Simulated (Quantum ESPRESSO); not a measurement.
# Input and output of a self-consistent single point for Ca2Ge (Fm-3m, 3 atoms in the cell) (Quantum ESPRESSO)

Computed with LDA (PZ), PSlibrary PAW (LDA) pseudopotentials (plane waves; Quantum ESPRESSO).

Input:

```fortran
&control
 calculation = 'scf',
 outdir = './work',
 pseudo_dir = './',
 tprnfor = .true.,
 tstress = .true.,
/
&system
 ibrav = 0,
 celldm(1) = 9.6329034614,
 nat = 3,
 ntyp = 2,
 ecutwfc = 50,
 ecutrho = 300,
 occupations = 'fixed',
 nbnd = 14,
/
&electrons
 conv_thr = 1.0d-9,
/
ATOMIC_SPECIES
Ca    40.0780  Ca.pz-spn-kjpaw_psl.1.0.0.UPF
Ge    72.6300  Ge.pz-n-kjpaw_psl.1.0.0.UPF
ATOMIC_POSITIONS crystal
Ca    0.7500000000    0.7500000000    0.7500000000
Ca    0.2500000000    0.2500000000    0.2500000000
Ge    0.0000000000    0.0000000000    0.0000000000
K_POINTS automatic
3 3 3  0 0 0
CELL_PARAMETERS alat
   0.0000000000     0.7071067812     0.7071067812
   0.7071067812     0.0000000000     0.7071067812
   0.7071067812     0.7071067812     0.0000000000
```

Output (repeated stretches shortened):

```
     file Ca.pz-spn-kjpaw_psl.1.0.0.UPF: wavefunction(s)  3S renormalized
     Message from routine setup:
     using ibrav=0 with symmetry is DISCOURAGED, use correct ibrav instead
     G-vector sticks info
     --------------------
     sticks:   dense  smooth     PW     G-vecs:    dense   smooth      PW
     Sum        1915    1285    361                55369    30395    4573

     bravais-lattice index     =            0
     lattice parameter (alat)  =       9.6329  a.u.
     unit-cell volume          =     632.0576 (a.u.)^3
     number of atoms/cell      =            3
     number of atomic types    =            2
     number of electrons       =        24.00
     number of Kohn-Sham states=           14
     kinetic-energy cutoff     =      50.0000  Ry
     charge density cutoff     =     300.0000  Ry
     scf convergence threshold =      1.0E-09
     mixing beta               =       0.7000
     number of iterations used =            8  plain     mixing
     Exchange-correlation= SLA  PZ   NOGX NOGC
                           (   1   1   0   0   0   0   0)

     crystal axes: (cart. coord. in units of alat)
               a(1) = (   0.000000   0.707107   0.707107 )
               a(2) = (   0.707107   0.000000   0.707107 )
               a(3) = (   0.707107   0.707107   0.000000 )

     reciprocal axes: (cart. coord. in units 2 pi/alat)
               b(1) = ( -0.707107  0.707107  0.707107 )
               b(2) = (  0.707107 -0.707107  0.707107 )
               b(3) = (  0.707107  0.707107 -0.707107 )

     ./Ca.pz-spn-kjpaw_psl.1.0.0.UPF
     Pseudo is Projector augmented-wave + core cor, Zval = 10.0
     Shape of augmentation charge: PSQ
     Using radial grid of 1169 points,  6 beta functions with:
     Q(r) pseudized with 0 coefficients

     ./Ge.pz-n-kjpaw_psl.1.0.0.UPF
     Pseudo is Projector augmented-wave + core cor, Zval =  4.0
     Shape of augmentation charge: PSQ
     Using radial grid of 1207 points,  4 beta functions with:
     Q(r) pseudized with 0 coefficients

     atomic species   valence    mass     pseudopotential
     Ca               10.00    40.07800     Ca( 1.00)
     Ge                4.00    72.63000     Ge( 1.00)

     48 Sym. Ops., with inversion, found

   Cartesian axes

     site n.     atom                  positions (alat units)
         1        Ca     tau(   1) = (   1.0606602   1.0606602   1.0606602  )
         2        Ca     tau(   2) = (   0.3535534   0.3535534   0.3535534  )
         3        Ge     tau(   3) = (   0.0000000   0.0000000   0.0000000  )

     number of k points=     4
                       cart. coord. in units 2pi/alat
        k(    1) = (   0.0000000   0.0000000   0.0000000), wk =   0.0740741
        k(    2) = (   0.2357023   0.2357023  -0.2357023), wk =   0.5925926
        k(    3) = (   0.4714045   0.0000000   0.0000000), wk =   0.4444444
        k(    4) = (  -0.0000000  -0.4714045   0.4714045), wk =   0.8888889

     Dense  grid:    55369 G-vectors     FFT dimensions: (  54,  54,  54)

     Smooth grid:    30395 G-vectors     FFT dimensions: (  45,  45,  45)

     Initial potential from superposition of free atoms

     starting charge      23.9910, renormalised to      24.0000

     Self-consistent Calculation

     iteration #  1     ecut=    50.00 Ry     beta= 0.70
     Davidson diagonalization with overlap
     ethr =  1.00E-02,  avg # of iterations =  5.5

     total energy              =    -418.43860984 Ry
     estimated scf accuracy    <       0.29080030 Ry

     iteration #  2     ecut=    50.00 Ry     beta= 0.70
     Davidson diagonalization with overlap
     ethr =  1.21E-03,  avg # of iterations =  5.8

     total energy              =    -418.61514373 Ry
     estimated scf accuracy    <       0.30109991 Ry

     iteration #  3     ecut=    50.00 Ry     beta= 0.70
     Davidson diagonalization with overlap
     ethr =  1.21E-03,  avg # of iterations =  3.8

     total energy              =    -418.64644353 Ry
     estimated scf accuracy    <       0.02294422 Ry

   [... 31 blocks of this kind left out ...]

     iteration # 35     ecut=    50.00 Ry     beta= 0.70
     Davidson diagonalization with overlap
     ethr =  5.48E-12,  avg # of iterations =  2.0

     total energy              =    -418.67333825 Ry
     estimated scf accuracy    <          2.7E-09 Ry

     iteration # 36     ecut=    50.00 Ry     beta= 0.70
     Davidson diagonalization with overlap
     ethr =  5.48E-12,  avg # of iterations =  7.8

     End of self-consistent calculation

          k = 0.0000 0.0000 0.0000 (  3767 PWs)   bands (ev):

   -35.4407 -35.3978 -16.7471 -16.7471 -16.7471 -16.6123 -16.6123 -16.6123
    -2.3725   4.5113   4.5113   4.5113   6.0190   6.6860

          k = 0.2357 0.2357-0.2357 (  3783 PWs)   bands (ev):

   -35.4297 -35.4083 -16.7218 -16.7152 -16.7152 -16.6554 -16.6479 -16.6479
    -1.9718   3.1860   4.7493   4.7493   7.0192   7.5668

   [... 2 blocks of this kind left out ...]

     highest occupied, lowest unoccupied level (ev):     4.8803    5.9284

!    total energy              =    -418.67333825 Ry
     estimated scf accuracy    <          8.3E-10 Ry

     The total energy is the sum of the following terms:
     one-electron contribution =     -70.06385692 Ry
     hartree contribution      =      40.49304127 Ry
     xc contribution           =     -30.54774223 Ry
     ewald contribution        =     -98.11262097 Ry
     one-center paw contrib.   =    -260.44215940 Ry

     convergence has been achieved in  36 iterations

     Forces acting on atoms (cartesian axes, Ry/au):

     atom    1 type  1   force =     0.00000000   -0.00000000    0.00000000
   [... zero for the other atoms too ...]

     Total force =     0.000000     Total SCF correction =     0.000000

          total   stress  (Ry/bohr**3)                   (kbar)     P=      -32.33
  -0.00021978   0.00000000  -0.00000000          -32.33        0.00       -0.00
   0.00000000  -0.00021978  -0.00000000            0.00      -32.33       -0.00
  -0.00000000  -0.00000000  -0.00021978           -0.00       -0.00      -32.33

   JOB DONE.
```

The run converged in 36 iterations. The highest occupied and lowest unoccupied levels are taken only over the coarse 3×3×3 mesh, which misses the zone-boundary point X, so their difference is not a converged band gap.

This cubic antifluorite cell is not the known orthorhombic phase of Ca2Ge. It comes from a database of computed structures (which also holds hypothetical and non-ambient phases and stackings), without a prior relaxation at this level. Its lattice was rescaled by up to half a per cent. With a pressure of about -3 GPa the cell is away from its equilibrium volume at this level.

Cost on one core of a shared machine: roughly 50 s.
